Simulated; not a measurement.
# PbTiO3: O on a Ti site (antisite), symmetric start

Base system: a 15-atom supercell of PbTiO$_{3}$ in the cubic perovskite structure (space group Pm-3m, No. 221; a = 3.935 Å) at its relaxed geometry.

Modification: one Ti atom is replaced by O, atoms relaxed at fixed cell.

The values are results of r2SCAN, PAW, 500 eV (no SOC), not measurements. Γ-centred 4×5×5 mesh, Fermi–Dirac width 0.01 eV.

```json
{
 "pressure": "-1.8 GPa (base 0.0 GPa)",
 "energy_gained_by_relaxation": "0.28 eV",
 "largest_displacement_of_a_host_atom_from_its_site_in_the_perfect_cell": "0.27 Å",
 "mean_distance_from_the_defect_site_to_its_nearest_host_atoms": "2.00 Å (base 1.97 Å)"
}
```

Other magnetic orders, which the real material may have, were not ruled out. In so small a cell the defect repeats every few ångströms: this is an ordered compound, not a dilute defect. The defect started on the symmetric site and kept its symmetry, so it may sit on a saddle. Starting moments died away, wholly or in part, for O on a Ti site (antisite); another magnetic solution may exist. Spin-polarised in the final run: O on a Ti site (antisite); the other runs are not. Many cubic perovskites are stable only at high temperature; tilts and polar distortions were not tested. The defect cell is spin-polarised and ends with 0.0 μB. This is not the structure that PbTiO3 has at room temperature and ambient pressure.
